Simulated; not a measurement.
Cell and atoms of molten Si26O36C8: The frame is taken from the liquid, at a set temperature of 3300 K (mean kinetic temperature of the stretch 3533 K), run with the CHGNet potential and a short-range wall. O atoms were pushed apart under 1.9 Å during the dynamics, to hinder bonds among them. The volume is set by the preparation, not predicted. It is a model cell: composition and starting density were chosen by hand, and all elements were melted together. Levels lie close to the Fermi energy in this frame, and no moments were tried. The stretch lasted under a few ps.

```xyz
70
Lattice="9.8602 0.0000 0.0000 0.0000 9.8602 0.0000 0.0000 0.0000 9.8602" Properties=species:S:1:pos:R:3 pbc="T T T"
Si     3.9102     1.3001     4.8738
Si     3.0600     1.4719     1.2395
Si     5.5876     2.3300     9.5310
Si     2.7626     5.3729     8.4451
Si     2.0984     3.3764     0.0441
Si     9.7507     2.6731     3.7925
Si     3.3123     6.5098     3.8128
Si     8.3872     1.8174     1.1050
Si     7.1512     8.7032     1.5253
Si     6.6801     1.3186     4.6966
Si     2.3158     1.5731     7.7550
Si     0.9833     7.7449     7.9041
Si     8.0601     0.9921     8.1654
Si     5.2752     1.0544     7.4239
Si     1.0080     6.4048     2.4683
Si     2.5241     3.8551     2.1248
Si     2.1128     9.2691     0.2832
Si     9.2658     0.6385     5.3397
Si     1.6301     7.3578     5.4829
Si     3.7107     4.4486     5.5765
Si     8.4850     7.1477     9.3459
Si     5.7297     7.2210     9.0476
Si     1.0490     8.8910     2.7610
Si     5.5304     5.4654     0.6562
Si     4.5269     8.0798     2.7137
Si     3.9469     8.0112     7.8696
O      7.7603     4.0608     6.9257
O      7.3918     0.3894     1.5935
O      5.4064     2.1789     4.2570
O      2.9878     1.4590     6.3278
O      8.2955     2.6854     4.2946
O      2.0405     7.6983     2.3337
O      8.3448     8.0691     0.8111
O      4.2979     9.5539     7.3073
O      1.8400     3.9540     8.2942
O      0.7864     6.4893     6.4530
O      5.7632     3.8889     0.0993
O      2.3894     8.1495     6.8522
O      3.2262     9.7040     1.4608
O      3.4667     5.4299     7.1658
O      0.6019     1.7670     5.0628
O      9.6356     1.6408     2.2768
O      9.1615     1.1204     9.3531
O      5.6378     8.8285     4.9390
O      3.3534     5.1787     2.9410
O      5.2695     7.3461     7.4933
O      8.3137     6.4568     4.4969
O      3.8699     5.7789     9.7383
O      4.6009     5.5308     4.6306
O      0.5523     5.1429     2.0390
O      1.5838     3.4401     3.5174
O      2.9820     7.8528     9.1215
O      7.1439     5.9100     9.1914
O      4.7214     1.8757     0.9385
O      7.6277     0.1069     4.2464
O      4.3463     2.4916     8.0741
O      1.2426     6.4691     8.9613
O      6.6617     1.0049     6.2211
O      9.7778     7.6788     2.9594
O      1.0170     8.8499     4.7081
O      6.8573     6.2327     2.6852
O      5.9711     8.4534     0.2009
C      9.6162     9.0386     8.0812
C      2.5561     0.9456     9.3772
C      5.0606     9.1592     3.9568
C      8.3938     7.2207     5.4535
C      6.0314     7.1724     2.3982
C      6.4179     0.8791     8.7301
C      8.8731     9.6202     7.0416
C      8.5421     3.4694     6.3910
```

Calculation: PBE, scalar-relativistic without spin-orbit coupling (plane waves to 420 eV, PAW). Sampling: the zone centre alone; Fermi-Dirac width 0.1 eV; no spin polarisation. One k-point is coarse where levels lie close to the Fermi energy, as here: forces can move by some tenths of an eV/Å on a denser mesh.

Question: What static pressure (without the ions' kinetic part) does the frame have on this sampling and cutoff?

Answer: 67.2 kbar

Question: Give the DFT forces beside those of the CHGNet potential, and the mean absolute difference of the components.

Answer: 
```json
[
 {"atom": "Si1", "Fx": "-0.60", "Fy": "0.12", "Fz": "-1.43", "Fx CHGNet": "-0.73", "Fy CHGNet": "-0.28", "Fz CHGNet": "-0.64"},
 {"atom": "Si2", "Fx": "3.21", "Fy": "2.20", "Fz": "-0.63", "Fx CHGNet": "2.17", "Fy CHGNet": "1.11", "Fz CHGNet": "-0.86"},
 {"atom": "Si3", "Fx": "-0.65", "Fy": "-0.35", "Fz": "-0.04", "Fx CHGNet": "-1.65", "Fy CHGNet": "0.31", "Fz CHGNet": "-0.84"},
 {"atom": "Si4", "Fx": "-4.92", "Fy": "0.92", "Fz": "8.04", "Fx CHGNet": "-4.40", "Fy CHGNet": "1.20", "Fz CHGNet": "7.76"},
 {"atom": "Si5", "Fx": "-2.07", "Fy": "-1.08", "Fz": "-1.21", "Fx CHGNet": "-1.02", "Fy CHGNet": "-0.85", "Fz CHGNet": "-1.94"},
 {"atom": "Si6", "Fx": "5.98", "Fy": "-1.75", "Fz": "-3.78", "Fx CHGNet": "5.87", "Fy CHGNet": "-1.76", "Fz CHGNet": "-2.83"},
 {"atom": "Si7", "Fx": "1.97", "Fy": "0.74", "Fz": "2.93", "Fx CHGNet": "1.40", "Fy CHGNet": "-0.32", "Fz CHGNet": "2.13"},
 {"atom": "Si8", "Fx": "0.35", "Fy": "-1.82", "Fz": "-0.49", "Fx CHGNet": "1.08", "Fy CHGNet": "-2.98", "Fz CHGNet": "-0.22"},
 {"atom": "Si9", "Fx": "-4.44", "Fy": "0.51", "Fz": "0.85", "Fx CHGNet": "-3.52", "Fy CHGNet": "0.46", "Fz CHGNet": "-0.21"},
 {"atom": "Si10", "Fx": "1.99", "Fy": "1.43", "Fz": "-2.42", "Fx CHGNet": "2.36", "Fy CHGNet": "0.74", "Fz CHGNet": "-2.08"},
 {"atom": "Si11", "Fx": "-0.25", "Fy": "0.97", "Fz": "0.94", "Fx CHGNet": "-0.24", "Fy CHGNet": "0.82", "Fz CHGNet": "1.91"},
 {"atom": "Si12", "Fx": "0.06", "Fy": "-2.94", "Fz": "-0.26", "Fx CHGNet": "1.28", "Fy CHGNet": "-3.09", "Fz CHGNet": "-1.33"},
 {"atom": "Si13", "Fx": "0.34", "Fy": "-1.46", "Fz": "0.54", "Fx CHGNet": "0.80", "Fy CHGNet": "-0.93", "Fz CHGNet": "0.37"},
 {"atom": "Si14", "Fx": "-0.12", "Fy": "-0.43", "Fz": "-0.52", "Fx CHGNet": "-0.14", "Fy CHGNet": "-0.99", "Fz CHGNet": "-0.22"},
 {"atom": "Si15", "Fx": "-0.59", "Fy": "10.63", "Fz": "3.90", "Fx CHGNet": "0.19", "Fy CHGNet": "9.89", "Fz CHGNet": "4.88"},
 {"atom": "Si16", "Fx": "-0.97", "Fy": "0.25", "Fz": "3.42", "Fx CHGNet": "-1.53", "Fy CHGNet": "1.96", "Fz CHGNet": "4.21"},
 {"atom": "Si17", "Fx": "-1.59", "Fy": "-2.02", "Fz": "-0.89", "Fx CHGNet": "0.24", "Fy CHGNet": "-1.53", "Fz CHGNet": "-1.46"},
 {"atom": "Si18", "Fx": "-0.08", "Fy": "-3.16", "Fz": "0.46", "Fx CHGNet": "-0.65", "Fy CHGNet": "-2.63", "Fz CHGNet": "0.17"},
 {"atom": "Si19", "Fx": "1.26", "Fy": "3.05", "Fz": "-3.34", "Fx CHGNet": "1.43", "Fy CHGNet": "3.04", "Fz CHGNet": "-2.41"},
 {"atom": "Si20", "Fx": "1.32", "Fy": "1.25", "Fz": "0.24", "Fx CHGNet": "0.94", "Fy CHGNet": "1.81", "Fz CHGNet": "0.55"},
 {"atom": "Si21", "Fx": "0.75", "Fy": "-1.01", "Fz": "-1.13", "Fx CHGNet": "0.04", "Fy CHGNet": "-0.63", "Fz CHGNet": "-0.92"},
 {"atom": "Si22", "Fx": "3.26", "Fy": "-2.31", "Fz": "3.09", "Fx CHGNet": "1.52", "Fy CHGNet": "-2.00", "Fz CHGNet": "2.02"},
 {"atom": "Si23", "Fx": "-3.14", "Fy": "2.59", "Fz": "2.11", "Fx CHGNet": "-2.95", "Fy CHGNet": "1.96", "Fz CHGNet": "2.89"},
 {"atom": "Si24", "Fx": "-1.40", "Fy": "-2.44", "Fz": "-1.00", "Fx CHGNet": "-1.29", "Fy CHGNet": "-1.50", "Fz CHGNet": "-1.83"},
 {"atom": "Si25", "Fx": "-1.72", "Fy": "-1.74", "Fz": "-3.12", "Fx CHGNet": "-1.07", "Fy CHGNet": "-0.99", "Fz CHGNet": "-1.20"},
 {"atom": "Si26", "Fx": "-6.33", "Fy": "6.51", "Fz": "-3.60", "Fx CHGNet": "-5.01", "Fy CHGNet": "5.67", "Fz CHGNet": "-2.02"},
 {"atom": "O27", "Fx": "-2.27", "Fy": "1.75", "Fz": "0.92", "Fx CHGNet": "-2.82", "Fy CHGNet": "2.03", "Fz CHGNet": "1.61"},
 {"atom": "O28", "Fx": "0.55", "Fy": "2.31", "Fz": "0.27", "Fx CHGNet": "0.59", "Fy CHGNet": "2.59", "Fz CHGNet": "-0.01"},
 {"atom": "O29", "Fx": "-0.82", "Fy": "-0.18", "Fz": "0.09", "Fx CHGNet": "-1.20", "Fy CHGNet": "-0.32", "Fz CHGNet": "0.19"},
 {"atom": "O30", "Fx": "0.42", "Fy": "0.20", "Fz": "-2.81", "Fx CHGNet": "1.24", "Fy CHGNet": "0.36", "Fz CHGNet": "-3.61"},
 {"atom": "O31", "Fx": "-4.37", "Fy": "0.11", "Fz": "0.55", "Fx CHGNet": "-5.11", "Fy CHGNet": "0.53", "Fz CHGNet": "0.12"},
 {"atom": "O32", "Fx": "3.89", "Fy": "-3.59", "Fz": "-1.87", "Fx CHGNet": "3.62", "Fy CHGNet": "-2.55", "Fz CHGNet": "-2.31"},
 {"atom": "O33", "Fx": "3.61", "Fy": "-2.53", "Fz": "-1.66", "Fx CHGNet": "3.15", "Fy CHGNet": "-2.04", "Fz CHGNet": "-1.39"},
 {"atom": "O34", "Fx": "0.93", "Fy": "0.29", "Fz": "0.80", "Fx CHGNet": "1.04", "Fy CHGNet": "0.62", "Fz CHGNet": "0.74"},
 {"atom": "O35", "Fx": "0.56", "Fy": "-0.65", "Fz": "1.90", "Fx CHGNet": "0.26", "Fy CHGNet": "-0.24", "Fz CHGNet": "1.97"},
 {"atom": "O36", "Fx": "-2.07", "Fy": "-0.43", "Fz": "1.56", "Fx CHGNet": "-2.00", "Fy CHGNet": "-0.30", "Fz CHGNet": "1.95"},
 {"atom": "O37", "Fx": "0.75", "Fy": "1.78", "Fz": "0.13", "Fx CHGNet": "0.94", "Fy CHGNet": "0.17", "Fz CHGNet": "-0.18"},
 {"atom": "O38", "Fx": "1.20", "Fy": "-0.46", "Fz": "0.04", "Fx CHGNet": "0.42", "Fy CHGNet": "-0.28", "Fz CHGNet": "0.35"},
 {"atom": "O39", "Fx": "1.56", "Fy": "-1.64", "Fz": "2.42", "Fx CHGNet": "1.06", "Fy CHGNet": "-1.90", "Fz CHGNet": "2.22"},
 {"atom": "O40", "Fx": "3.70", "Fy": "0.72", "Fz": "-7.40", "Fx CHGNet": "3.70", "Fy CHGNet": "0.10", "Fz CHGNet": "-7.68"},
 {"atom": "O41", "Fx": "-1.51", "Fy": "-1.03", "Fz": "-0.71", "Fx CHGNet": "-1.07", "Fy CHGNet": "-1.07", "Fz CHGNet": "-0.15"},
 {"atom": "O42", "Fx": "0.15", "Fy": "1.74", "Fz": "1.42", "Fx CHGNet": "-0.46", "Fy CHGNet": "1.69", "Fz CHGNet": "0.32"},
 {"atom": "O43", "Fx": "-0.55", "Fy": "2.07", "Fz": "2.70", "Fx CHGNet": "-0.95", "Fy CHGNet": "2.25", "Fz CHGNet": "2.98"},
 {"atom": "O44", "Fx": "0.79", "Fy": "-0.90", "Fz": "1.23", "Fx CHGNet": "0.02", "Fy CHGNet": "-1.07", "Fz CHGNet": "1.30"},
 {"atom": "O45", "Fx": "-2.77", "Fy": "-2.62", "Fz": "-4.84", "Fx CHGNet": "-2.92", "Fy CHGNet": "-2.61", "Fz CHGNet": "-4.61"},
 {"atom": "O46", "Fx": "3.79", "Fy": "-2.52", "Fz": "-0.65", "Fx CHGNet": "4.38", "Fy CHGNet": "-2.79", "Fz CHGNet": "-1.36"},
 {"atom": "O47", "Fx": "0.55", "Fy": "4.28", "Fz": "6.79", "Fx CHGNet": "0.69", "Fy CHGNet": "4.98", "Fz CHGNet": "7.79"},
 {"atom": "O48", "Fx": "-0.50", "Fy": "-2.06", "Fz": "-1.27", "Fx CHGNet": "-0.01", "Fy CHGNet": "-1.94", "Fz CHGNet": "-0.60"},
 {"atom": "O49", "Fx": "-0.90", "Fy": "0.56", "Fz": "3.34", "Fx CHGNet": "-0.67", "Fy CHGNet": "0.48", "Fz CHGNet": "3.13"},
 {"atom": "O50", "Fx": "-2.50", "Fy": "-8.42", "Fz": "-3.69", "Fx CHGNet": "-1.76", "Fy CHGNet": "-8.66", "Fz CHGNet": "-4.29"},
 {"atom": "O51", "Fx": "-2.22", "Fy": "-0.85", "Fz": "-0.20", "Fx CHGNet": "-1.35", "Fy CHGNet": "-1.03", "Fz CHGNet": "-0.72"},
 {"atom": "O52", "Fx": "1.38", "Fy": "2.80", "Fz": "1.95", "Fx CHGNet": "0.07", "Fy CHGNet": "3.65", "Fz CHGNet": "2.51"},
 {"atom": "O53", "Fx": "-0.04", "Fy": "3.62", "Fz": "-0.35", "Fx CHGNet": "-0.13", "Fy CHGNet": "2.55", "Fz CHGNet": "-0.09"},
 {"atom": "O54", "Fx": "-1.87", "Fy": "-0.90", "Fz": "1.48", "Fx CHGNet": "-1.43", "Fy CHGNet": "-0.60", "Fz CHGNet": "1.71"},
 {"atom": "O55", "Fx": "3.47", "Fy": "0.74", "Fz": "0.06", "Fx CHGNet": "3.45", "Fy CHGNet": "0.93", "Fz CHGNet": "-0.20"},
 {"atom": "O56", "Fx": "2.07", "Fy": "-1.72", "Fz": "-0.15", "Fx CHGNet": "2.11", "Fy CHGNet": "-1.48", "Fz CHGNet": "-0.11"},
 {"atom": "O57", "Fx": "0.88", "Fy": "-1.46", "Fz": "-1.09", "Fx CHGNet": "0.60", "Fy CHGNet": "-1.56", "Fz CHGNet": "-1.30"},
 {"atom": "O58", "Fx": "-2.84", "Fy": "1.17", "Fz": "2.73", "Fx CHGNet": "-2.75", "Fy CHGNet": "0.98", "Fz CHGNet": "3.86"},
 {"atom": "O59", "Fx": "-0.48", "Fy": "-2.28", "Fz": "-1.50", "Fx CHGNet": "-0.63", "Fy CHGNet": "-1.74", "Fz CHGNet": "-1.71"},
 {"atom": "O60", "Fx": "0.95", "Fy": "-0.58", "Fz": "0.25", "Fx CHGNet": "0.81", "Fy CHGNet": "-0.07", "Fz CHGNet": "0.27"},
 {"atom": "O61", "Fx": "-2.07", "Fy": "0.67", "Fz": "-0.93", "Fx CHGNet": "-2.62", "Fy CHGNet": "2.00", "Fz CHGNet": "-0.95"},
 {"atom": "O62", "Fx": "-0.03", "Fy": "0.23", "Fz": "-1.38", "Fx CHGNet": "-0.02", "Fy CHGNet": "0.34", "Fz CHGNet": "-0.06"},
 {"atom": "C63", "Fx": "-0.48", "Fy": "-1.36", "Fz": "-2.07", "Fx CHGNet": "-1.57", "Fy CHGNet": "-0.64", "Fz CHGNet": "-2.26"},
 {"atom": "C64", "Fx": "-1.11", "Fy": "1.90", "Fz": "-0.70", "Fx CHGNet": "-1.52", "Fy CHGNet": "1.50", "Fz CHGNet": "-1.91"},
 {"atom": "C65", "Fx": "-0.57", "Fy": "2.41", "Fz": "2.45", "Fx CHGNet": "-0.55", "Fy CHGNet": "2.06", "Fz CHGNet": "1.04"},
 {"atom": "C66", "Fx": "-1.08", "Fy": "-4.93", "Fz": "-5.73", "Fx CHGNet": "-0.78", "Fy CHGNet": "-5.34", "Fz CHGNet": "-6.74"},
 {"atom": "C67", "Fx": "4.33", "Fy": "-0.43", "Fz": "0.98", "Fx CHGNet": "3.67", "Fy CHGNet": "-1.81", "Fz CHGNet": "0.90"},
 {"atom": "C68", "Fx": "-0.02", "Fy": "2.58", "Fz": "1.53", "Fx CHGNet": "0.31", "Fy CHGNet": "2.74", "Fz CHGNet": "1.61"},
 {"atom": "C69", "Fx": "1.54", "Fy": "2.13", "Fz": "0.32", "Fx CHGNet": "2.11", "Fy CHGNet": "0.40", "Fz CHGNet": "0.19"},
 {"atom": "C70", "Fx": "2.37", "Fy": "-1.18", "Fz": "0.48", "Fx CHGNet": "2.95", "Fy CHGNet": "-1.37", "Fz CHGNet": "-0.34"}
]
```
(forces in eV/Å)
Mean absolute difference 0.513 eV/Å against an r.m.s. DFT component of 2.45 eV/Å.
